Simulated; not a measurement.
**Pd, response to strain**

Base system: Pd in the fcc (Cu type) structure (space group Fm-3m, No. 225; relaxed with 0.1 eV smearing).

```yaml
crystal:
  lattice:
    - [0.00000, 1.97275, 1.97275]
    - [1.97275, 0.00000, 1.97275]
    - [1.97275, 1.97275, 0.00000]
  atoms:
    - { symbol: Pd, position: [0.00000, 0.00000, 0.00000] }
```

Cartesian axes are those of the cell as printed.

Strains are applied to the cell and any free atomic positions relax; under biaxial strain the out-of-plane vector relaxes too.

The values are results of Kohn–Sham DFT with the PBE functional, run with PAW and 420 eV plane waves, scalar-relativistic without spin-orbit coupling, not measurements.

Notes on the quantities. energy relative to the base: free energy F; pressure: mean of the normal stresses, compression positive.

```tsv
change	energy relative to the base	ratio −ε⊥/ε∥	pressure
base	0 meV/atom	–	0.0 GPa
biaxial strain −2.50 %, plane normal [111], relaxed out of plane	+18 meV/atom	0.92	5.5 GPa
biaxial strain −1.67 %, plane normal [111], relaxed out of plane	+7.9 meV/atom	0.92	3.4 GPa
biaxial strain −0.42 %, plane normal [111], relaxed out of plane	+0.5 meV/atom	–	0.8 GPa
biaxial strain +0.42 %, plane normal [111], relaxed out of plane	+0.5 meV/atom	–	-0.7 GPa
biaxial strain +0.83 %, plane normal [111], relaxed out of plane	+1.8 meV/atom	0.89	-1.4 GPa
biaxial strain +1.25 %, plane normal [111], relaxed out of plane	+3.9 meV/atom	0.88	-2.1 GPa
biaxial strain +1.67 %, plane normal [111], relaxed out of plane	+6.8 meV/atom	0.88	-2.7 GPa
biaxial strain +2.08 %, plane normal [111], relaxed out of plane	+10 meV/atom	0.88	-3.3 GPa
biaxial strain +2.50 %, plane normal [111], relaxed out of plane	+15 meV/atom	0.87	-3.9 GPa
```

Whether these cells are dynamically stable was not tested. All final runs are without spin polarisation. Pd lies near a magnetic instability that expansion can trigger; it was not tested.
